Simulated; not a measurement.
# One base run on a (111) slab of MoSi2 (cut from a parent of space group no. 139; 18 atoms in the cell) and variants with one or two settings moved

```
MoSi2
1.0
    4.53963     0.00000     0.00000
    2.26981     8.17157     0.00000
    0.00000     0.00000    20.17070
Si Mo
12 6
Direct
  0.86282   0.17436   0.43676
  0.74580   0.40840   0.34704
  0.59353   0.71293   0.38271
  0.01509   0.86982   0.40109
  0.40140   0.09720   0.54487
  0.28438   0.33124   0.45514
  0.13211   0.63578   0.49081
  0.55367   0.79266   0.50919
  0.93998   0.02005   0.65296
  0.82296   0.25408   0.56324
  0.67069   0.55862   0.59891
  0.09225   0.71551   0.61729
  0.43896   0.02209   0.41892
  0.16967   0.56066   0.36487
  0.97753   0.94493   0.52703
  0.70825   0.48351   0.47297
  0.51611   0.86778   0.63513
  0.24682   0.40635   0.58108
```

Base run A: PBE, PAW files, self-consistent single point.

Its settings: basis.ecutwfc = 420 eV; kpoints.mp_grid.grid = 8 8 1; hamiltonian.xc = pbe; hamiltonian.pseudopotentials = {kind: paw} (the program's default PAW files); scf.occupations.method = cold; scf.occupations.width = 0.2 eV.

The starting cell has typed, rounded lattice constants, without a prior relaxation at this level. The slab is cut from that crystal, and its faces are unrelaxed. Spin polarisation is off. In the base run, forces exceed 1 eV/Å.

ΔF is the free energy per atom less that of run A. 

```json
[
 {"run": "A", "change": "base", "ΔF (meV/atom)": "0.00", "largest force (eV/Å)": "1.306", "k-points": "21"},
 {"run": "B", "change": "scf.occupations.width: 0.2 eV → 0.1 eV", "ΔF (meV/atom)": "-0.35", "largest force (eV/Å)": "1.256", "k-points": "21"},
 {"run": "C", "change": "crystal.symmetry.detect: default → false", "ΔF (meV/atom)": "0.00", "largest force (eV/Å)": "1.306", "k-points": "34"},
 {"run": "D", "change": "scf.mixing.algorithm: default (the program chose MSR1) → msr1", "ΔF (meV/atom)": "0.00", "largest force (eV/Å)": "1.306", "k-points": "21"},
 {"run": "E", "change": "scf.mixing.preconditioner: default (the program chose LDOS) → kerker; scf.mixing.q_tf: default → 3", "ΔF (meV/atom)": "0.00", "largest force (eV/Å)": "1.306", "k-points": "21"}
]
```

Run B against A: The free energy stays essentially unchanged (within 1 meV/atom) and the largest force goes from 1.306 to 1.256 eV/Å.

Run C against A: The free energy hardly moves (within 1 meV/atom) and the largest force stays at 1.306 eV/Å.

Run D against A: The free energy stays essentially unchanged (within 1 meV/atom) and the largest force stays at 1.306 eV/Å.

Keys are those of the program.
